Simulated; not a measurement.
AlGeCAs (model structure, started from the AlSiCN type, R3m, No. 160, 4 atoms in the cell) was calculated with G0W0@PBEsol (plane waves, hard PAW, contour deformation).

The cell is the one relaxed with PBEsol. Conventional cell: a = 3.5555 Å, b = 3.5555 Å, c = 18.4045 Å, α = 90.00°, β = 90.00°, γ = 120.00°.

One run with a 6×6×6 mesh, response cutoff 100 eV and 280 empty bands, not extrapolated in mesh or basis; no spin–orbit coupling.

Highest filled and lowest empty level by k point (fractions of the reciprocal vectors of the cell (1.778 1.026 6.135) (-1.778 1.026 6.135) (0.000 -2.053 6.135) Å; eV from the valence maximum of each method):

```tsv
k	PBEsol filled	PBEsol empty	QP filled	QP empty
0 0 0	0.00	1.30	0.00	2.03
0 0 0.333	-1.48	1.57	(withheld)	(withheld)
0 -0.5 -0.5	-1.20	0.21	(withheld)	(withheld)
0.167 0.167 0.167	-0.07	1.98	-0.07	2.74
0.167 -0.5 -0.333	-2.06	0.78	-2.15	1.31
0.167 -0.333 -0.333	-1.33	0.68	-1.39	1.19
0.333 0.333 0.333	-0.20	2.20	-0.22	2.97
-0.5 -0.5 -0.5	-0.27	2.24	-0.29	3.01
```

**Question.** Estimate the withheld levels to about 0.1 eV.

**Answer.** 
- 0 0 0.333, QP filled: -1.54
- 0 0 0.333, QP empty: 2.15
- 0 -0.5 -0.5, QP filled: -1.25
- 0 -0.5 -0.5, QP empty: 0.71

Note: filled d or f shells below the valence bands can shift G0W0 gaps through exchange with them, which wasn't tested here; the relaxation could raise the start's symmetry but not lower it, so the cell can be a saddle point; the run passed through a metallic state, so it can have ended on another state than the lowest.

A model structure was made by putting elements into a prototype or built by hand; it is no filed structure, need not be a known phase, and can be a saddle point held by its symmetry.
